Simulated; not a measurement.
A set of cells, compared by their work function (top / bottom face where they differ).

Cell A: a slab of Cu (fcc, Fm-3m) cut along (111), 33 atoms, hexagonal cell of 5.13 Å (22.8 Å²), symmetry P3m1 within 0.02 Å, 15.6 Å thick under 16 Å of vacuum, in-plane vectors held at the crystal's; planes from bottom to top: Cu4 × 8 | N; added, foreign or displaced atoms, above the top plane: N bound to 3 Cu at 1.83 Å; spin state with PBE: run without spin, k-point mesh 8×8×1.
```
Cu32N
1.0
    5.13338     0.00000     0.00000
    2.56669     4.44564     0.00000
    0.00000     0.00000    31.97879
Cu N
32 1
Direct
  0.83345   0.33328   0.25159
  0.33328   0.33328   0.25159
  0.83333   0.83333   0.25160
  0.33328   0.83345   0.25159
  0.00001   0.00001   0.31656
  0.49997   0.00001   0.31656
  0.00001   0.49997   0.31656
  0.50000   0.50000   0.31650
  0.16667   0.16667   0.38168
  0.66653   0.16693   0.38164
  0.16693   0.66653   0.38164
  0.66653   0.66653   0.38164
  0.83332   0.33334   0.44703
  0.33334   0.33334   0.44703
  0.83333   0.83333   0.44681
  0.33334   0.83332   0.44703
  0.99973   0.99973   0.51231
  0.50054   0.99973   0.51231
  0.99973   0.50054   0.51231
  0.50000   0.50000   0.51246
  0.16667   0.16667   0.57729
  0.66719   0.16562   0.57785
  0.16562   0.66719   0.57785
  0.66719   0.66719   0.57785
  0.83444   0.33278   0.64251
  0.33278   0.33278   0.64251
  0.83333   0.83333   0.64402
  0.33278   0.83444   0.64251
  0.99427   0.99427   0.70969
  0.51147   0.99427   0.70969
  0.99427   0.51147   0.70969
  0.50000   0.50000   0.70637
  0.16667   0.16667   0.74068
```

Cell B: a slab of Cu (fcc, Fm-3m) cut along (111), 9 atoms, hexagonal cell of 2.57 Å (5.7 Å²), symmetry P3m1 within 0.02 Å, 15.9 Å thick under 16 Å of vacuum, in-plane vectors held at the crystal's; planes from bottom to top: Cu × 8 | N; added, foreign or displaced atoms, above the top plane: N bound to 3 Cu at 1.91 Å; spin state with PBE: run without spin, k-point mesh 21×21×1.
```xyz
9
Lattice="2.5667 0.0000 0.0000 1.2833 2.2228 0.0000 0.0000 0.0000 31.9788" Properties=species:S:1:pos:R:3 pbc="T T T"
Cu     2.5667     1.4819     8.0185
Cu     0.0000     0.0000    10.0940
Cu     1.2833     0.7409    12.1832
Cu     2.5667     1.4819    14.2779
Cu     0.0000     0.0000    16.3714
Cu     1.2833     0.7409    18.4721
Cu     2.5667     1.4819    20.5601
Cu     0.0000     0.0000    22.7397
N      1.2833     0.7409    23.9413
```

Plane-wave PAW calculations with the program, its default PAW set, cutoff 420 eV, 500 eV for r2SCAN. The structures are at rest with PBE, within the held lattices; other levels are single points on them. Neutral cells; Fermi-Dirac smearing of at most 0.10 eV in the solids, energies taken to zero width. The lattices are those relaxed with PBE, so at other levels the solids can be strained, which adds to the spread. Larger cells are relaxed from a start prepared with the learned potential CHGNet, on a coarser mesh till forces fall under 0.03 eV/Å, which some starts already meet. The structures are the rest points that the relaxations reached, not proven lowest. No Hubbard U is applied. Values are for these cell sizes. A dispersion term ran beside these levels; it doesn't touch the electrons. Vacuum level less Fermi level; the slabs are metallic.

Task: What does PBE give for the work function (top / bottom face where they differ) of each cell (eV)?

Result: 
```
cell          PBE
----  -----------
A     5.76 / 4.80
B     7.53 / 4.79
```

With PBE the top face's value of B exceeds that of A by 1.77 eV.

Task: How do the other levels compare?

Result: 
```csv
system,r2SCAN
A,5.87 / 4.83
B,7.78 / 4.82
```

With r2SCAN the top face's value of B exceeds that of A by 1.91 eV.
